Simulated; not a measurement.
# A computed series for Au: response to strain

Take Au in the fcc (Cu type) structure (space group Fm-3m, No. 225; a = 4.158 Å; relaxed with 0.1 eV smearing) as the base. Axes: x, y, z lie along the cube axes.

Strains are applied to the cell and any free atomic positions relax; under biaxial strain the out-of-plane vector relaxes too.

Method: PBE, scalar-relativistic without spin-orbit coupling.

Notes on the quantities. energy relative to the base: free energy F.

| variant | ratio −ε⊥/ε∥ | energy relative to the base |
|---|---|---|
| base | – | 0 meV/atom |
| biaxial strain −2.50 %, plane normal [111], relaxed out of plane | 1.46 | +10 meV/atom |
| biaxial strain −2.08 %, plane normal [111], relaxed out of plane | 1.47 | +6.5 meV/atom |
| biaxial strain −1.67 %, plane normal [111], relaxed out of plane | 1.49 | +4.0 meV/atom |
| biaxial strain −1.25 %, plane normal [111], relaxed out of plane | 1.51 | +2.1 meV/atom |
| biaxial strain −0.83 %, plane normal [111], relaxed out of plane | 1.52 | +0.9 meV/atom |
| biaxial strain +0.42 %, plane normal [111], relaxed out of plane | – | +0.2 meV/atom |
| biaxial strain +1.67 %, plane normal [111], relaxed out of plane | 1.42 | +2.9 meV/atom |
| biaxial strain +2.08 %, plane normal [111], relaxed out of plane | 1.39 | +4.4 meV/atom |
| biaxial strain +2.50 %, plane normal [111], relaxed out of plane | 1.37 | +6.4 meV/atom |

Whether these cells are dynamically stable was not tested.
